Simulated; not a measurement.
Abridged output:

```
Pseudopotential: B, paw, valence charge 3
Pseudopotential: As, paw, valence charge 15
Pseudopotential: O, paw, valence charge 6
Crystal: 6 atoms, lattice volume = 71.887 Å³
Basis set: ecut = 420 eV, 1387 PW (Γ), exchange–correlation on 64×64×64 points (8 copies of the dense FFT grid, shifted against one another)
Bands: 27, of which v1, the nominal top of the filled ones, is band 21 counted from 1 (20 counted from 0)
Symmetry: 4 space group operations
k-points: 144 of 1000 (time reversal used)
Functional: x = pbe(κ = 0.804, μ = 0.2195149727645171), c = pbe(β = 0.06672455060314922)
SCF iter   1: F=—  HF=-7281.922739 eV  |F-HF|=—  |Δ(HF+E_count)|=         —  Δρ=1.49e-3  dr2=4.36e-4  ethr=1.77e-3  ⟨swp⟩=5.5  Hψ=17561  notcnv=0  defer=60
SCF iter   2: F=—  HF=-7281.923819 eV  |F-HF|=—  |Δ(HF+E_count)|=   1.08e-3  Δρ=7.49e-4  dr2=9.96e-5  ethr=1.04e-6  ⟨swp⟩=2.1  Hψ=8176  notcnv=0  defer=155
SCF 1 converged in 7 iterations: F = -7281.924292 eV  dr2 = 1.74e-10
SCF converged after 7 iterations
Free energy (F): -7281.924292 eV
Internal energy: -7281.924292 eV  (E = F + TS)
E sigma→0 (E₀):  -7281.924292 eV
Fermi energy:    5.463886 eV
--- Forces (eV/Å), atoms counted from 1 ---
  atom   1  B      0.00000000    -0.00000000    -0.00000000
  atom   2  As     0.00000000     0.00000000     0.00000000
  atom   3  O      0.00008163     0.00011720     0.00009174
  atom   4  O      0.00011720    -0.00008163    -0.00009174
  atom   5  O     -0.00008163    -0.00011720     0.00009174
  atom   6  O     -0.00011720     0.00008163    -0.00009174
--- Stress (GPa, compression-positive) ---
        0.005771       0.000021       0.000000
       -0.000021       0.005771       0.000000
        0.000000       0.000000      -0.001084
  P = ⅓ Tr σ = 0.0035 GPa (0.035 kbar)
```

What was computed, and what are the main results?

BAsO4, 6 atoms in the cell, with PBE (PAW; 420 eV plane waves; without spin-orbit coupling). The last SCF converged to F = -7281.924292 eV, or -1213.6540 eV per atom, at a pressure of 0.00 GPa. The total energy compares only with runs of the same code, potentials and settings.

Stability against distortions was not tested. The cell is BAsO₄ (space group I-4, No. 82).
